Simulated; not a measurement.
**CuI under load (space group P4/nmm): band-edge transport data**

```
CuI
1.0
    4.10455     0.00000     0.00000
    0.00000     4.10455     0.00000
    0.00000     0.00000     5.64807
Cu I
2 2
Direct
  0.50000   0.50000   0.00000
  0.00000   0.00000   0.00000
  0.50000   0.00000   0.28467
  0.00000   0.50000   0.71533
```

All values below come from PBEsol+D3BJ with spin-orbit coupling, rigid bands (plane waves, PAW). Condition of this run: biaxial stress xx = yy = -2 GPa (compression positive) (the target of the relaxation). Geometry: cell and atoms relaxed with PBEsol+d3bj, then loaded as said.

| Item | Value |
|---|---|
| band gap | 1.23 eV |
| electron conductivity mass (300 K, dilute) | 0.173 (x), 0.173 (y), 0.28 (z) mₑ |
| hole conductivity mass (300 K, dilute) | 0.36 (x), 0.36 (y), 0.69 (z) mₑ |
| effective density of states N_c (300 K) | 2.1e18 cm⁻³ |
| effective density of states N_v (300 K) | 6.6e18 cm⁻³ |
| density-of-states mass, electrons | 0.193 mₑ |
| density-of-states mass, holes | 0.41 mₑ |
| Seebeck coefficient, n-type 1e19 cm⁻³, 300 K | -115 μV/K |
| Seebeck coefficient, p-type 1e19 cm⁻³, 300 K | 189 μV/K |

Rigid bands; masses and Seebeck coefficients take one relaxation time τ for all states and one kind of carrier; polarons and phonon drag are left out. Geometry: cell and atoms relaxed with PBEsol+D3(BJ).

PBEsol is a semilocal functional and usually underestimates band gaps, so the gap here is likely too small. This tetragonal cell is not the zincblende phase that CuI takes at ambient conditions, and the negative in-plane stress means that it is stretched.
